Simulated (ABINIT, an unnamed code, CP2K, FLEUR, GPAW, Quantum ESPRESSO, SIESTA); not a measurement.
**One structure in several programs: BaP4Pd2 (I4/mmm, 7 atoms in the cell)**

Self-consistent single point, at a second geometry (lattice scaled by 0.98). First geometry:

```
CELL_PARAMETERS angstrom
     -3.42191     3.42191     2.98690
      3.42191    -3.42191     2.98690
      3.42191     3.42191    -2.98690
ATOMIC_POSITIONS crystal
  Ba 0.00000 0.00000 0.00000
  P  0.27381 0.50000 0.77381
  P  0.72619 0.50000 0.22619
  P  0.50000 0.72619 0.22619
  P  0.50000 0.27381 0.77381
  Pd 0.75000 0.25000 0.50000
  Pd 0.25000 0.75000 0.50000
```

Shared settings, as the unnamed code writes them: kpoints.mp_grid.grid = 6 6 6; scf.occupations.method = fermi_dirac; scf.occupations.width = 0.136 eV. Potentials and cutoffs stand in the table.

```csv
code,model,ΔF from the first geometry (meV/atom),pressure (GPa),largest force (eV/Å),cutoff
FLEUR,"LDA (Perdew-Zunger), all-electron FLAPW (FLEUR), scalar-relativistic valence",-12.5,–,0.603,Kmax 4.5 1/bohr
CP2K,"LDA (Pade form), GPW, DZVP-MOLOPT-SR-GTH basis, GTH-PADE potentials (GTH_POTENTIALS)",-19.3,0.65,0.650,grid 500 Ry
Quantum ESPRESSO,"LDA (PZ), GBRV 1.5 ultrasoft (LDA) pseudopotentials",-11.1,1.72,0.557,40 Ry
GPAW,"LDA (Perdew-Wang 92), GPAW PAW datasets LDA (gpaw-data 1.0.1)",-9.4,1.98,0.638,550 eV
ABINIT,"LDA (PW92), PAW (JTH v2.0 LDA PAW)",-11.3,1.63,0.606,24 Ha
unnamed code,"LDA (PW92), PAW files made with PBE",-14.3,1.26,0.596,default
SIESTA,"LDA PW92, numerical atomic orbitals DZP, PseudoDojo LDA standard norm-conserving potentials (rewritten from UPF to PSML)",12.0,5.24,0.812,grid 400 Ry
```

A dash marks a value that a program does not give, or that is left out as unsure.

On the unnamed code's run: spin polarisation is off.

The spread over the programs that give each value: ΔF from the first geometry within 31.3 meV/atom; pressure within 4.59 GPa; largest force within 0.255 eV/Å.

CP2K and SIESTA use small atom-centred bases, whose incompleteness enters pressures, forces and empty levels differently from a plane-wave cutoff. FLEUR treats all electrons, but the usual bases taken here (sphere radii, linearisation, local orbitals, empty states) were not tested for convergence, so the values are no reference for the others. The unnamed code's pressure is given at a fixed set of plane waves, as the other plane-wave codes print theirs. The same LDA comes in different parametrisations, which differ slightly. In the pressure, CP2K (by 1.03) and SIESTA (by 3.57) lie more than 1 GPa from the median of the plane-wave programs. In the largest force, SIESTA (0.812 eV/Å) lies furthest from the plane-wave programs, which give 0.557 to 0.638 eV/Å.

The starting cell comes from a database of computed structures (which also holds hypothetical and non-ambient phases and stackings), without a prior relaxation at this level. For this run, on top of that: lattice scaled by 0.98.

Keys are those of the unnamed code.
